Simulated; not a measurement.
Base system: Pd in the fcc (Cu type) structure (space group Fm-3m, No. 225; a = 3.945 Å; relaxed with 0.1 eV smearing). Axes: x, y, z lie along the cube axes.

The values are results of PBE, no SOC, not measurements.

The change: the cell is compressed by 3.21 % along x with no lateral relaxation, atoms relaxed at fixed cell.

### Question
Predict the stress tensor and what it implies for the stiffness.

### Answer
Stress of the strained cell less that of the base (GPa, compression positive):
```
    7.2     0.0     0.0
    0.0     5.4     0.0
    0.0     0.0     5.4
```

Then −Δσ_ii/ε with ε = -0.0321 gives secant stiffness values (nonlinear terms included at this strain): C11 ≈ 223 GPa, C12 ≈ 169 GPa and C13 ≈ 169 GPa.

As a check, the harmonic strain energy −½ V₀ Δσ:ε is 11 meV/atom; the computed energy rise is 11 meV/atom.

Whether these cells are dynamically stable was not tested. All final runs are without spin polarisation.
